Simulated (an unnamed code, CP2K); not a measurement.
An unnamed-code input for a self-consistent single point of Zn₂GaCuSe₄ (P1, 8 atoms in the cell) (DFT, LDA (PW92), plane waves, PAW files made with PBE):

Unnamed-code input:
```yaml
crystal:
  lattice:
    - [-2.853300, 2.853300, 5.682075]
    - [2.853300, -2.853300, 5.682075]
    - [2.853300, 2.853300, -5.682075]
  atoms:
    - { symbol: Zn, position: [0.764568, 0.253706, 0.510260] }
    - { symbol: Zn, position: [0.246207, 0.748579, 0.500692] }
    - { symbol: Ga, position: [0.496271, 0.503915, -0.006085] }
    - { symbol: Cu, position: [-0.013438, -0.010610, -0.021452] }
    - { symbol: Se, position: [0.128671, 0.120855, 0.496978] }
    - { symbol: Se, position: [0.877804, 0.378402, 0.005985] }
    - { symbol: Se, position: [0.630801, 0.637218, 0.509426] }
    - { symbol: Se, position: [0.369116, 0.867935, 0.004196] }
basis:
  ecutwfc: 420.0
kpoints:
  mp_grid: { grid: [3, 3, 3] }
hamiltonian:
  xc: lda
  pseudopotentials: { paw: { folder: ./paw }, kind: paw }
scf:
  occupations: { method: fermi_dirac, width: 0.02 }
output:
  forces: true
  eigenvalues: true
  stress: true
```

### Question
Translate this input to CP2K.

### Answer
This is the input that was run; spellings and numerical settings could be chosen otherwise.

```
&GLOBAL
  PROJECT run
  RUN_TYPE ENERGY_FORCE
  PRINT_LEVEL LOW
&END GLOBAL
&FORCE_EVAL
  METHOD Quickstep
  STRESS_TENSOR ANALYTICAL
  &DFT
    BASIS_SET_FILE_NAME BASIS_MOLOPT
    POTENTIAL_FILE_NAME GTH_POTENTIALS
    &QS
      METHOD GPW
      EPS_DEFAULT 1E-10
    &END QS
    &MGRID
      CUTOFF 600
      REL_CUTOFF 50
      NGRIDS 5
    &END MGRID
    &SCF
      SCF_GUESS ATOMIC
      EPS_SCF 1E-6
      MAX_SCF 100
      ADDED_MOS 12
      &DIAGONALIZATION
        ALGORITHM STANDARD
      &END DIAGONALIZATION
      &MIXING
        METHOD BROYDEN_MIXING
        ALPHA 0.3
        NBUFFER 12
        BETA 1
      &END MIXING
      &SMEAR ON
        METHOD FERMI_DIRAC
        ELECTRONIC_TEMPERATURE [K] 232.09
      &END SMEAR
    &END SCF
    &KPOINTS
      SCHEME MONKHORST-PACK 3 3 3
    &END KPOINTS
    &XC
      &XC_FUNCTIONAL PADE
      &END XC_FUNCTIONAL
    &END XC
    &PRINT
      &MO
        EIGENVALUES T
        OCCUPATION_NUMBERS T
        NDIGITS 8
        FILENAME mo
        &EACH
          QS_SCF 0
        &END EACH
        ADD_LAST NUMERIC
      &END MO
      &MULLIKEN OFF
      &END MULLIKEN
    &END PRINT
  &END DFT
  &SUBSYS
    &CELL
      A 6.96911900 0.00000000 0.00000000
      B 2.29632100 6.57993400 0.00000000
      C -4.63272000 -3.28996700 4.03517600
      PERIODIC XYZ
    &END CELL
    &COORD
      SCALED
      Zn       0.76456800     0.25370600     0.51026000
      Zn       0.24620700     0.74857900     0.50069200
      Ga       0.49627100     0.50391500    -0.00608500
      Cu      -0.01343800    -0.01061000    -0.02145200
      Se       0.12867100     0.12085500     0.49697800
      Se       0.87780400     0.37840200     0.00598500
      Se       0.63080100     0.63721800     0.50942600
      Se       0.36911600     0.86793500     0.00419600
    &END COORD
    &KIND Zn
      BASIS_SET DZVP-MOLOPT-SR-GTH-q12
      POTENTIAL GTH-PADE-q12
    &END KIND
    &KIND Ga
      BASIS_SET DZVP-MOLOPT-SR-GTH-q13
      POTENTIAL GTH-PADE-q13
    &END KIND
    &KIND Cu
      BASIS_SET DZVP-MOLOPT-SR-GTH-q11
      POTENTIAL GTH-PADE-q11
    &END KIND
    &KIND Se
      BASIS_SET DZVP-MOLOPT-SR-GTH-q6
      POTENTIAL GTH-PADE-q6
    &END KIND
  &END SUBSYS
  &PRINT
    &FORCES ON
    &END FORCES
    &STRESS_TENSOR ON
    &END STRESS_TENSOR
  &END PRINT
&END FORCE_EVAL
```

Basis settings and potentials, where a program has them, do not carry over. This input uses DFT LDA (Pade form), GPW, DZVP-MOLOPT-SR-GTH basis, GTH-PADE potentials (GTH_POTENTIALS). LDA parametrisations can differ slightly between programs.

The starting cell comes from a database of computed structures (which also holds hypothetical and non-ambient phases and stackings), without a prior relaxation at this level. For this run, on top of that: atoms moved at random.
